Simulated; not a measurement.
Substrate model: beta-cristobalite SiO2(100) with geminal silanols, 2x2 cell, lowest Si atoms H-capped and held; cell 10.3 x 10.3 Å; in-plane lattice constant set by hand; about 5 Å thick over the host's atoms, 20 atoms held. Level of theory: PBE-D3(BJ) (plane waves to 420 eV, PAW). k mesh 1 x 1 x 1. The slab states were run without spin polarisation. No spin-orbit coupling. No Hubbard U. A thicker slab, a larger cell or a denser mesh can move such energies by a tenth of an eV or more. All energies are electronic energies at 0 K, without vibrations. Each state was relaxed from one prepared geometry.

One WCl6 a cell is brought to beta-cristobalite SiO2(100) with geminal silanols. Relaxed result near the molecule:

```
atom    x (Å)   y (Å)   z (Å)
------  -----  ------  ------
H(37)   1.392   9.700   7.311
H(47)   6.491   9.677   7.320
O(50)   4.111   5.823   6.810
H(51)   3.169   5.603   6.610
W(a0)   4.303   8.136  10.254
Cl(a1)  2.706   8.001   8.598
Cl(a2)  5.881   8.238  11.928
Cl(a3)  2.648   8.415  11.827
Cl(a4)  5.994   7.841   8.687
Cl(a5)  4.446  10.396   9.940
Cl(a6)  4.200   5.849  10.485
```

Question: What is the adsorption energy against the free WCl6 and the slab before, and how much of it is dispersion?

Answer: -0.46 eV (negative: bound); the D3 term gives -0.46 eV of it. Its closest contacts to the rest of the cell: Cl(a4)...H(47) 2.34 Å, Cl(a1)...H(37) 2.50 Å, Cl(a1)...O(50) 3.15 Å.

The cristobalite slab is an idealised model of a hydroxylated silica surface, not a relaxed bulk phase.
